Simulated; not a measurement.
Base system: As in the A7 type structure (space group R-3m, No. 166; a = 3.7611 Å, c = 10.7335 Å (hexagonal axes); layered).

One thing is altered: the layers are restacked (two layers a cell, second turned by 180° and shifted by 2(a₁+a₂)/3, start P6_3/mmc; shifts [u, v] are in units of the layer's in-plane vectors (at 120° in hexagonal layers), while a₁, a₂ are such vectors taken at 60°) and relaxed.

Levels (PAW): r2SCAN+rVV10 (500 eV, spin-orbit coupling left out); HSE06+SOC (420 eV, noncollinear with spin-orbit coupling).

The geometry is relaxed with r2SCAN+rVV10.

r2SCAN+rVV10 band gap: 0.99 eV

With HSE06+SOC at the same geometry, the band gap rises by 0.35 eV (0.99 eV → 1.34 eV); the valence-band top at Γ (three highest Kramers pairs, from the VBM) comes out as 0.00, -0.29, -0.33 eV.

Single points use the geometry relaxed with r2SCAN+rVV10. The hybrid gap comes from the SCF mesh plus the semilocal run's edge points and a few special points and is an upper bound. Differences between runs with and without spin-orbit coupling are approximate. Stability against distortions was not tested.
